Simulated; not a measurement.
Consider the formation energy of FeO (R-3m) from the elements. Reaction: Fe (bcc) + 1/2 O2 (gas) → FeO (R-3m). The sign is products less reactants. The value is per atom of the solid.

FeO (R-3m), 4 atoms in the cell; metallic (partly filled levels) with PBE; spin state with PBE: moments up on 1 and down on 1 atoms, net moment 0.0 μB a cell, k-point mesh 14×14×14 on the run's own vectors.
```xyz
4
Lattice="-1.4324 2.4810 0.0000 -2.8648 0.0000 0.0000 -1.4324 0.8270 5.4627" Properties=species:S:1:pos:R:3 pbc="T T T"
Fe    -1.4324     0.8270     5.4627
O     -1.4324     0.8270     1.3657
Fe    -2.8648     1.6540     2.7314
O     -4.2972     2.4810     4.0971
```
Directions of the spins with PBE, in the order of the atoms (0 for none): + 0 - 0.

Fe (bcc, Im-3m), 1 atom in the cell; spin state with PBE: net moment 2.2 μB a cell, k-point mesh 30×30×30 on the run's own vectors. Conventional cell: a = 2.832 Å, b = 2.832 Å, c = 2.832 Å, α = 90.00°, β = 90.00°, γ = 90.00°.

An isolated O2 molecule (triplet) in a box of 11 × 11 × 13 Å.

All numbers come from an electronic-structure code, plane waves with PAW, the program's default PAW set, cutoff 420 eV. The structures are at rest with PBE. Neutral cells; Fermi-Dirac smearing of at most 0.10 eV in the solids, energies taken to zero width. A dispersion term (D3(BJ), or D4 for r2SCAN) was computed beside these levels and is taken off wherever the name lacks it. Space groups of crystals are read within 0.01 Å. Nuclei at rest; no vibrational terms. The d electrons get no Hubbard U. No search over spin orders was made beyond those shown.

Q: Give the value at the level PBE.

A: -0.85 eV/atom, for Fe (bcc) + 1/2 O2 (gas) → FeO (R-3m).
